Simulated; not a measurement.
## Cr, response to strain

The reference is Cr in the bcc (W type) structure (space group Im-3m, No. 229; not spin-polarised; relaxed with 0.1 eV smearing).

```xyz
1
Lattice="-1.4243 1.4243 1.4243 1.4243 -1.4243 1.4243 1.4243 1.4243 -1.4243" Properties=species:S:1:pos:R:3 pbc="T T T"
Cr     0.0000     0.0000     0.0000
```

Cartesian axes are those of the cell as printed.

Strains are applied to the cell and any free atomic positions relax; under biaxial strain the out-of-plane vector relaxes too.

All numbers come from plane-wave PAW DFT at the PBE level (unnamed code 420 eV), scalar-relativistic without spin-orbit coupling.

Candidates:
(a) biaxial strain −1.44 %, plane normal [001], relaxed out of plane
(b) tensor shear ε_yz = −0.88 %
(c) uniaxial strain ε_yy = −5.41 %

Notes on the quantities. energy relative to the base: free energy F.

Task: Order them by energy relative to the base, lowest first.

Result: (b) tensor shear ε_yz = −0.88 % (+1.1 meV/atom), (a) biaxial strain −1.44 %, plane normal [001], relaxed out of plane (+8.4 meV/atom), (c) uniaxial strain ε_yy = −5.41 % (+58 meV/atom)

No phonon test of stability was made. Starting moments died away, wholly or in part, for the base; another magnetic solution may exist. All final runs are without spin polarisation. Real Cr is antiferromagnetic at low temperature and ambient pressure, an order that this cell doesn't hold.
